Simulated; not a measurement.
The starting structures come from a database of crystals and need not be the phases stable at ambient conditions.

 Where the default PAW files enter, the runs use the earlier of the program's two default sets.

Inside the gap of an insulator the Bloch states are evanescent, with a wavenumber k + iκ along the transport direction.

Input:

```yaml
crystal:
  lattice:
    - [5.19441, 0.00000, 0.00000]
    - [-2.59721, 4.49849, 0.00000]
    - [2.59720, 1.49950, 5.08564]
  atoms:
    - { symbol: Cd, position: [0.73486, 0.36743, 0.89771] }
    - { symbol: Cd, position: [0.26514, 0.63257, 0.10229] }
    - { symbol: Ge, position: [0.31907, 0.15954, 0.52139] }
    - { symbol: Ge, position: [0.68093, 0.84046, 0.47861] }
    - { symbol: O, position: [0.52537, 0.56032, 0.28688] }
    - { symbol: O, position: [0.47463, 0.43968, 0.71312] }
    - { symbol: O, position: [0.15280, 0.96505, 0.28688] }
    - { symbol: O, position: [0.84720, 0.03495, 0.71312] }
    - { symbol: O, position: [0.74807, 0.18775, 0.28688] }
    - { symbol: O, position: [0.25193, 0.81225, 0.71312] }
```

Space group of this cell: R-3. The cell is taken as given; by r2SCAN its mean pressure is -8.2 GPa.

Transport runs along the normal of the first two printed cell vectors, the (001) plane of the conventional cell.

The gap is the functional's own, uncorrected, and κ follows it; spin-orbit coupling is left out. Mid-gap values are interpolated between the computed energies.

Q: State the band gap and the smallest decay constant κ at mid-gap according to r2SCAN run with an electronic-structure code.

A: Gap 1.96 eV on a 8×8×8 mesh; κ = 0.171 1/Å, at the zone centre.
